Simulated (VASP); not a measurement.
# MgI2: energy against strain

MgI2 (1T layered, P-3m1, 38.634 Å³/atom and stress up to 0.08 GPa in the relaxed cell, c along z) under an equal strain ε along x and y, with z held. PBE in VASP (plane waves, PAW), 480 eV, 8×8×6 Γ-centred mesh, Gaussian smearing 0.05 eV; ions are relaxed, or left where forces stay under 0.02 eV/Å, within the symmetry of each cell. Against the start cell, which lies near the measured one, the relaxed cell differs by 13.3 % in volume and 10.2 % in c; the values below rest on it.

Here s stands for strain and y for E less E0.

```csv
strain (%),E less E0 (meV/atom)
-1.50,2.60
-1.00,1.10
-0.50,0.24
0.00,0.00
0.50,0.34
1.00,1.25
1.50,2.70
3.00,?
```

Question: Using a parabola, estimate the missing y at s = 3.00 from the other rows, showing the fit.

Answer: Least squares gives y = -0.003 + 0.0500·s + 1.1790·s². Residuals (row less fit): 0.025, -0.026, -0.027, 0.003, 0.023, 0.024, -0.025; standard error 0.031 (degrees of freedom: 4). Twice the quadratic coefficient over the volume, 2 × 1.1790 meV × 10⁴ × 0.1602 / 38.634 Å³, is the elastic constants 2(C11 + C12) = 98 ± 1 GPa (± standard error of the fit, which holds the terms cut off). At the withheld row, y = -0.003 + 0.0500 × 3.0 + 1.1790 × 3.0² = 10.758 meV/atom. The calculation gives 10.10 meV/atom, 0.658 meV/atom below the prediction (6.5 % of the range of y in the table). The row lies outside the fitted rows, so this is an extrapolation. From the scatter of the fitted rows alone, a prediction at this place has a standard error of 0.117 meV/atom, so the miss is 5.6 times that.

A polynomial of degree 3 through the 12 other runs of the series gives 10.08 there, so most of the miss is curvature that the fit leaves out. Spin-orbit coupling is left out, which can shift these values for the heavy elements here. For MgI2: without a dispersion term in the relaxation, distances and binding between the weakly bound layers, chains or molecules are unreliable, and so is what depends on them. Rows are the converged runs of the series near zero and its far end, less any whose ions stayed unrelaxed beside relaxed ones; series whose fitted rows scatter by over a few per cent of the range, as at a crossing or softening among them, aren't shown in this form. Most that stay on the fit to the last digits aren't either.
